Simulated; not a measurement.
# Band offsets of partners grown on GaP (110), zinc blende or diamond type

Each partner is strained to GaP; offsets are the partner's edge less that of GaP.

Plane-wave PAW runs of the program at 420 eV without spin–orbit coupling: superlattices relaxed at PBE give the line-up of the potential, and HSE06 the edges of the strained bulks, on coarser meshes and at the points of PBE's edges. Conduction edges are the lowest valleys, and lattices are PBE's, which mostly lie over measured ones. Materials are held in the type named, stable or not, and perovskites are cubic and untilted by symmetry.

The rows are some of the partners computed. Left out are junctions whose potential tilts, (001) pairs without a common atom, and valence offsets over 3.5 eV, where the line-up is doubtful.

```tsv
partner	valence offset (eV)	conduction offset (eV)	alignment
AlAs	[?]	[?]	[?]
BeSe	-0.63	+0.33	straddling
BeTe	+0.24	+0.15	staggered or broken
GaAs	[?]	[?]	[?]
ZnS	-1.09	-0.32	staggered or broken
```

Complete the blanks.


- AlAs, valence offset (eV): +0.21
- AlAs, conduction offset (eV): -0.66
- AlAs, alignment: straddling
- GaAs, valence offset (eV): +0.69
- GaAs, conduction offset (eV): -0.48
- GaAs, alignment: straddling
